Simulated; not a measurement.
**ZnS under a change: uniaxial strain ε_zz = +3.20 %**

Base system: ZnS in the wurtzite structure (space group P6_3mc, No. 186; a = 3.845 Å, c = 6.306 Å). Axes: x lies along a and z along c of the hexagonal cell.

Modification: uniaxial strain ε_zz = +3.20 %, all other strain components held at zero; the atoms relax in the strained cell.

Method: PBE, PAW, cutoff 420 eV, spin-orbit coupling left out, earlier PAW set. Settings: 10×10×5 k-points, 0.05 eV Fermi–Dirac smearing.

```json
[
 {"quantity": "volume per atom", "base": "20.19 Å³", "changed": "20.83 Å³", "shift": "+0.646 Å³"},
 {"quantity": "space group", "base": "P6_3mc (No. 186)", "changed": "P6_3mc (No. 186)", "shift": "–"},
 {"quantity": "shortest interatomic distance", "base": "235.7 pm", "changed": "237.5 pm", "shift": "+1.85 pm"},
 {"quantity": "energy relative to the base (free energy F)", "base": "0 meV/atom", "changed": "+8.4 meV/atom", "shift": "+8.4 meV/atom"},
 {"quantity": "band gap", "base": "2.07 eV", "changed": "1.84 eV", "shift": "-0.23 eV"},
 {"quantity": "gap character", "base": "direct at Γ", "changed": "direct at Γ", "shift": "–"},
 {"quantity": "width of the top valence band", "base": "2.03 eV", "changed": "2.03 eV", "shift": "-0.005 eV"},
 {"quantity": "electron mass (principal values)", "base": "0.16, 0.18, 0.18 mₑ (at Γ)", "changed": "0.14, 0.18, 0.18 mₑ (at Γ)", "shift": "–"},
 {"quantity": "valence-band top at Γ (three highest levels, from the VBM)", "base": "0.00, 0.00, -0.07 eV", "changed": "0.00, 0.00, -0.22 eV", "shift": "–"},
 {"quantity": "largest internal atomic displacement", "base": "–", "changed": "0.014 Å", "shift": "–"},
 {"quantity": "stress (xx, yy, zz, yz, xz, xy; compression positive)", "base": "–", "changed": "(-1.07, -1.07, -4.04, 0.00, 0.00, 0.00) GPa", "shift": "–"}
]
```

Final structure:

```xyz
4
Lattice="3.8451 0.0000 0.0000 -1.9226 3.3300 0.0000 0.0000 0.0000 6.5075" Properties=species:S:1:pos:R:3 pbc="T T T"
Zn     1.9226     1.1100     6.4924
Zn     0.0000     2.2200     3.2387
S      1.9226     1.1100     4.0836
S      0.0000     2.2200     0.8298
```

Cost of the whole job for the changed cell (relaxation, final SCF and bands): around 70 core-seconds (rough).

Effective masses come from finite differences of ±0.01 Å⁻¹. No phonon test of stability was made.
